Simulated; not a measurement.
Start of a relaxation of ZrS2 on ZrSe2 (ZrSe2 octahedral (1T); ZrS2 octahedral (1T); with Se of the lower layer towards S of the upper; layers strained to one cell):

```yaml
crystal:
  lattice:
    - [3.75505, 0.00000, 0.00000]
    - [-1.87752, 3.25197, 0.00000]
    - [0.00000, 0.00000, 27.16000]
  atoms:
    - { symbol: Se, position: [0.66667, 0.33333, 0.33137] }
    - { symbol: Zr, position: [0.00000, 0.00000, 0.38954] }
    - { symbol: Se, position: [0.33333, 0.66667, 0.44772] }
    - { symbol: S, position: [0.33333, 0.66667, 0.56186] }
    - { symbol: Zr, position: [0.66667, 0.33333, 0.61524] }
    - { symbol: S, position: [0.00000, 0.00000, 0.66863] }
```

Level of theory: PBE+D3(BJ) (plane waves to 420 eV, PAW). No spin–orbit coupling. Its k-point mesh 9×9×1, Fermi–Dirac width 0.01 eV. A dipole correction is on.

Held fixed: the whole cell; free forces relaxed under 0.012 eV/Å.

### Question
What does it relax into, and how much energy is released?

### Answer
The energy falls by 0.054 eV, and the end has space group P3m1, which the start had and the run cannot lower; the largest move of an atom within the cell is 0.190 Å (S4).

```yaml
crystal:
  lattice:
    - [3.75505, 0.00000, 0.00000]
    - [-1.87752, 3.25197, 0.00000]
    - [0.00000, 0.00000, 27.16000]
  atoms:
    - { symbol: Se, position: [0.66667, 0.33333, 0.32560] }
    - { symbol: Zr, position: [0.00000, 0.00000, 0.38431] }
    - { symbol: Se, position: [0.33333, 0.66667, 0.44276] }
    - { symbol: S, position: [0.33333, 0.66667, 0.56885] }
    - { symbol: Zr, position: [0.66667, 0.33333, 0.62051] }
    - { symbol: S, position: [0.00000, 0.00000, 0.67233] }
```
